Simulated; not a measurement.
The reference is GaN in the wurtzite structure (space group P6_3mc, No. 186; a = 3.1831 Å, c = 5.1836 Å).

The other end (x = 1) is AlN in the wurtzite structure (space group P6_3mc, No. 186): 10.40 Å³/atom, gap 4.88 eV.

Calculations: r2SCAN/PAW, spin-orbit coupling left out.

For the base:

| Property | Value |
|---|---|
| Band gap | 2.35 eV |

The change: Al replaces 75.0 % of the Ga, ordered in a cell of 8 atoms (starting symmetry Pm) and fully relaxed.

Tabulated Pauling electronegativity and covalent radius: Ga 1.81, 1.22 Å; Al 1.61, 1.21 Å.

Starting cell:

```
CELL_PARAMETERS angstrom
     -3.11389     0.00000     0.00000
      0.00000     0.00000    -5.07089
      0.00000    -5.39342     0.00000
ATOMIC_POSITIONS crystal
  Al 0.50000 0.99901 0.83333
  Al 0.00000 0.99901 0.33333
  Al 0.00000 0.49901 0.66667
  Ga 0.50000 0.49901 0.16667
  N  0.50000 0.37579 0.83333
  N  0.00000 0.37579 0.33333
  N  0.00000 0.87579 0.66667
  N  0.50000 0.87579 0.16667
```

Predict the new mean first-shell distances, band gap and deviation of the volume from the linear.

The mean first-shell distances amounts to Ga–N 1.942 Å (shortest bond in GaN 1.946 Å), Al–N 1.894 Å (shortest bond in AlN 1.888 Å); the band gap rises by 1.80 eV to 4.15 eV; the deviation of the volume from the linear (Vegard-type) interpolation comes out as 0.0 %.

Each cell is one ordered arrangement of few atoms, which overstates ordering effects compared with a random alloy. No phonon test of stability was made.
